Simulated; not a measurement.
InP in the zinc blende type, held in plane at the (001) lattices named and relaxed along the normal at PBE; compressive side. Left out are strains over 5 %, unequal in-plane strains and gaps under 0.1 eV.

Levels used, each named beside its values: PBE (plane waves to 420 eV, PAW); HSE06 (plane waves to 420 eV, PAW). Geometries and values that name no level are of the first. Scalar-relativistic, without spin–orbit coupling; PBE gaps are too small against experiment. HSE06 ran on meshes of its own (5×5×3, 5×5×4); its edges and gaps are taken over the mesh and over extra points off it, mostly where PBE has its edges.

```tsv
in-plane lattice of	in-plane strain (%)	HSE06 gap (eV)
GaAs -1 %	-4.510	1.26
AlAs	-3.850	1.26
GaAs	-3.550	1.25
Ge	-3.230	1.25
InP -2 %	-1.970	1.24
GaAs +2 %	-1.620	1.23
```

Task: Does y = a + b x describe these rows, with x the second column and y the third?

Result: The values span 0.03 only, too little against their rounding to fit.
